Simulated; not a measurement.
Cell of (SrTiO3)5/(SrHfO3)4 cubic perovskite (001) superlattice on SrTiO3 (SrHfO3 held in this type, which need not be the stable form; untilted and non-polar, as the cell's symmetry holds it, where a distortion can lie lower), relaxed at this level with a, b, angles of the cell held:

```yaml
crystal:
  lattice:
    - [3.93647, 0.00000, 0.00000]
    - [0.00000, 3.93647, 0.00000]
    - [0.00000, 0.00000, 36.72209]
  atoms:
    - { symbol: Sr, position: [0.00000, 0.00000, 0.00051] }
    - { symbol: O, position: [0.50000, 0.50000, 0.99964] }
    - { symbol: Ti, position: [0.50000, 0.50000, 0.05285] }
    - { symbol: O, position: [0.50000, 0.00000, 0.05302] }
    - { symbol: O, position: [0.00000, 0.50000, 0.05302] }
    - { symbol: Sr, position: [0.00000, 0.00000, 0.10698] }
    - { symbol: O, position: [0.50000, 0.50000, 0.10674] }
    - { symbol: Ti, position: [0.50000, 0.50000, 0.16028] }
    - { symbol: O, position: [0.50000, 0.00000, 0.16032] }
    - { symbol: O, position: [0.00000, 0.50000, 0.16032] }
    - { symbol: Sr, position: [0.00000, 0.00000, 0.21397] }
    - { symbol: O, position: [0.50000, 0.50000, 0.21392] }
    - { symbol: Ti, position: [0.50000, 0.50000, 0.26752] }
    - { symbol: O, position: [0.50000, 0.00000, 0.26752] }
    - { symbol: O, position: [0.00000, 0.50000, 0.26752] }
    - { symbol: Sr, position: [0.00000, 0.00000, 0.32107] }
    - { symbol: O, position: [0.50000, 0.50000, 0.32111] }
    - { symbol: Ti, position: [0.50000, 0.50000, 0.37475] }
    - { symbol: O, position: [0.50000, 0.00000, 0.37471] }
    - { symbol: O, position: [0.00000, 0.50000, 0.37471] }
    - { symbol: Sr, position: [0.00000, 0.00000, 0.42805] }
    - { symbol: O, position: [0.50000, 0.50000, 0.42829] }
    - { symbol: Ti, position: [0.50000, 0.50000, 0.48219] }
    - { symbol: O, position: [0.50000, 0.00000, 0.48202] }
    - { symbol: O, position: [0.00000, 0.50000, 0.48202] }
    - { symbol: Sr, position: [0.00000, 0.00000, 0.53453] }
    - { symbol: O, position: [0.50000, 0.50000, 0.53539] }
    - { symbol: Hf, position: [0.50000, 0.50000, 0.59380] }
    - { symbol: O, position: [0.50000, 0.00000, 0.59364] }
    - { symbol: O, position: [0.00000, 0.50000, 0.59364] }
    - { symbol: Sr, position: [0.00000, 0.00000, 0.65130] }
    - { symbol: O, position: [0.50000, 0.50000, 0.65152] }
    - { symbol: Hf, position: [0.50000, 0.50000, 0.70955] }
    - { symbol: O, position: [0.50000, 0.00000, 0.70951] }
    - { symbol: O, position: [0.00000, 0.50000, 0.70951] }
    - { symbol: Sr, position: [0.00000, 0.00000, 0.76752] }
    - { symbol: O, position: [0.50000, 0.50000, 0.76752] }
    - { symbol: Hf, position: [0.50000, 0.50000, 0.82549] }
    - { symbol: O, position: [0.50000, 0.00000, 0.82552] }
    - { symbol: O, position: [0.00000, 0.50000, 0.82552] }
    - { symbol: Sr, position: [0.00000, 0.00000, 0.88373] }
    - { symbol: O, position: [0.50000, 0.50000, 0.88352] }
    - { symbol: Hf, position: [0.50000, 0.50000, 0.94123] }
    - { symbol: O, position: [0.50000, 0.00000, 0.94139] }
    - { symbol: O, position: [0.00000, 0.50000, 0.94139] }
```

The numbers are results of PBE (plane waves to 420 eV, PAW), not measurements. Spin–orbit coupling is left out; the runs are not spin-polarised. Its k-point mesh 6×6×1, Fermi–Dirac width 0.01 eV.

Question: Give the plane-averaged electrostatic potential energy of an electron along the normal (the smooth PAW potential), about its mean over the cell.

Answer: (z (Å), V (eV)): (0.000, -9.69); (0.588, 1.75); (1.175, 5.42); (1.910, -5.03); (2.497, 2.38); (3.085, 6.05); (3.672, -6.53); (4.407, -0.67); (4.994, 6.28); (5.582, -2.32); (6.169, -2.66); (6.757, 6.29); (7.491, -3.79); (8.079, -7.20); (8.666, 5.76); (9.254, 2.76); (9.988, -4.16); (10.576, 5.55); (11.164, 3.08); (11.751, -9.46); (12.339, 1.18); (13.073, 4.84); (13.661, -4.69); (14.248, 1.01); (14.836, 6.19); (15.570, -8.45); (16.158, -1.87); (16.745, 6.54); (17.333, -1.26); (17.920, -3.68); (18.655, 6.09); (19.242, -3.17); (19.830, -7.93); (20.417, 5.37); (21.005, 5.31); (21.739, -5.81); (22.327, 0.60); (22.915, 6.22); (23.502, -2.72); (24.237, -5.33); (24.824, 6.06); (25.412, 3.07); (25.999, -5.88); (26.587, 0.74); (27.321, 5.81); (27.909, -6.33); (28.496, -5.48); (29.084, 5.99); (29.818, -0.02); (30.406, -5.74); (30.993, 3.69); (31.581, 5.89); (32.169, -6.19); (32.903, -1.75); (33.491, 6.24); (34.078, -0.15); (34.666, -5.66); (35.400, 5.60); (35.988, 4.95); (36.575, -8.51)
